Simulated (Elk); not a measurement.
A self-consistent single point of LiLaO3 (Pm-3m, 5 atoms in the cell) with Elk.

Computed with LDA (PW92), all-electron FP-LAPW, Elk's shipped species files, APW+lo basis with extra local orbitals run with Elk.

```yaml
crystal:
  lattice:
    - [3.82263, 0.00000, 0.00000]
    - [0.00000, 3.82263, 0.00000]
    - [0.00000, 0.00000, 3.82263]
  atoms:
    - { symbol: Li, position: [0.50000, 0.50000, 0.50000] }
    - { symbol: La, position: [0.00000, 0.00000, 0.00000] }
    - { symbol: O, position: [0.50000, 0.50000, 0.00000] }
    - { symbol: O, position: [0.00000, 0.50000, 0.50000] }
    - { symbol: O, position: [0.50000, 0.00000, 0.50000] }
```

Reference input (self-consistent single point, DFT, PBEsol, all-electron FP-LAPW, Elk's shipped species files, APW+lo basis with extra local orbitals): xctype = 22; rgkmax = 7.5; stype = 3; swidth = 0.00367493 Ha; ngridk = 6 6 6; gmaxvr = 14 1/bohr; nxlo = 2; lorbcnd = true; lmaxi = 3. This run's input differs from it in these lines:

```diff
@@ -4,3 +4,3 @@
 xctype
-  22
+  3
```

Output, abridged:

```
│ Self-consistent loop started │
│ Loop number : 1 │
 total energy                :     -8729.66675381
│ Loop number : 2 │
 total energy                :     -8729.71748898
RMS change in Kohn-Sham potential (target) :   0.2032299763     (  0.1000000000E-05)
Absolute change in total energy (target)   :   0.5073516505E-01 (  0.1000000000E-03)
│ Loop number : 3 │
 total energy                :     -8729.41199141
RMS change in Kohn-Sham potential (target) :   0.1615162814     (  0.1000000000E-05)
Absolute change in total energy (target)   :   0.2928137749     (  0.1000000000E-03)
│ Loop number : 4 │
   [... lines left out ...]
Absolute change in total energy (target)   :   0.7944241479E-03 (  0.1000000000E-03)
│ Loop number : 15 │
 total energy                :     -8723.25495202
RMS change in Kohn-Sham potential (target) :   0.1249986896E-06 (  0.1000000000E-05)
Absolute change in total energy (target)   :   0.2052289947E-03 (  0.1000000000E-03)
│ Loop number : 16 │
 total energy                :     -8723.25493685
RMS change in Kohn-Sham potential (target) :   0.3583865490E-07 (  0.1000000000E-05)
Absolute change in total energy (target)   :   0.3613742047E-04 (  0.1000000000E-03)
Convergence targets achieved

│ Loop number : 17 │

Energies :
 Fermi                       :     0.218428177741
 total energy                :     -8723.25493836

Density of states at Fermi energy :    167.3657452
 (states/Hartree/unit cell)

Estimated indirect band gap :   0.1423906491E-02
 from k-point     18 to k-point      2
Estimated direct band gap   :   0.1625887912E-02
 at k-point     18

Charges :
 core                        :    52.00000000
 valence                     :    32.00000000
 interstitial                :    4.819102723
 muffin-tins (core leakage)
  species :    1 (Li)
   atom    1                 :    2.344826301     (   0.000000000    )
  species :    2 (La)
   atom    1                 :    54.46711258     (  0.2241553275E-03)
  species :    3 (O)
   atom    1                 :    7.456319465     (  0.1164933239E-07)
   atom    2                 :    7.456319465     (  0.1164933239E-07)
   atom    3                 :    7.456319465     (  0.1164933239E-07)
 total in muffin-tins        :    79.18089728
 total calculated charge     :    84.03522895
 total charge                :    84.00000000
 error                       :   0.3522894983E-01

│ Self-consistent loop stopped │
```

The run was made without spin polarisation. With Li⁺ and La³⁺ the formula leaves holes in the O 2p bands, so this is a metal, and a magnetic state, not tried here, may lie lower. The run converged in 17 iterations. The count includes the last loop, which Elk runs after its targets are met. 

The starting cell comes from a database of computed structures (which also holds hypothetical and non-ambient phases and stackings), without a prior relaxation at this level. Values depend on the basis (sphere radii, cutoffs, local orbitals), which need not be converged. The log's line on a gap gives a spacing of levels on this mesh, which the program prints for metals too.
